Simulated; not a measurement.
Relaxed 64-atom cells of Ga(P,As) in the zinc blende type, of low symmetry and near-random order, with the end members in the same type and cell. Here −b is the interaction parameter Ω of a regular solution. Left out are ordered and sheared cells and those that changed their type; one cell stands for each fraction.

Level of theory: PBE (plane waves to 420 eV, PAW). Scalar-relativistic, without spin–orbit coupling; PBE gaps are too small against experiment.

```tsv
cell	fraction of As	mixing enthalpy (meV a mixed site)
GaP	0	0
Ga8AsP7	0.1250	6
Ga4AsP3	0.2500	withheld
Ga2AsP	0.5000	13
Ga4As3P	0.7500	10
GaAs	1	0
```

Q: Fit y = y0 + (y1 − y0) x − b x (1 − x), with y0 and y1 the end rows to the rows shown by least squares, with x the second column and y the third, and predict the withheld row.

A: The fit gives b = -53, with a root-mean-square miss of 0.1 on the rows shown. At x = 0.2500 it predicts 10; the run gives 11, a miss of -1.
